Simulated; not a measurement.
System: LaCl3 (P6₃/m, No. 176; cell taken from a computed entry). Method: HSE06 (PAW).

Numerical settings: plane-wave cutoff 460 eV, 6×6×6 k mesh, Fermi–Dirac smearing 0.01 eV, scalar-relativistic PAW data made under PBE.

Cell (relaxed with PBEsol):

Space group P6₃/m (No. 176); a = 7.436 Å, b = 7.436 Å, c = 4.316 Å, α = 90.00°, β = 90.00°, γ = 120.00°

```tsv
atom	site	symmetry	x	y	z
La	2c	-6..	0.3333	0.6667	0.2500
Cl	6h	m..	0.3888	0.3028	0.2500
```

Problem. What does this level give for the band gap and smallest direct gap on the k points sampled?

Solution. 
- band gap: 5.79 eV (on the SCF k mesh)
- smallest direct gap on the k points sampled: 5.80 eV

Note: cell and atoms aren't relaxed at this level (largest force component 0.10 eV/Å, pressure 2.2 GPa).

Spin–orbit coupling is not included.

It cost roughly 30 core-minutes of CPU time.

The program is a quantum-chemistry and plane-wave code.
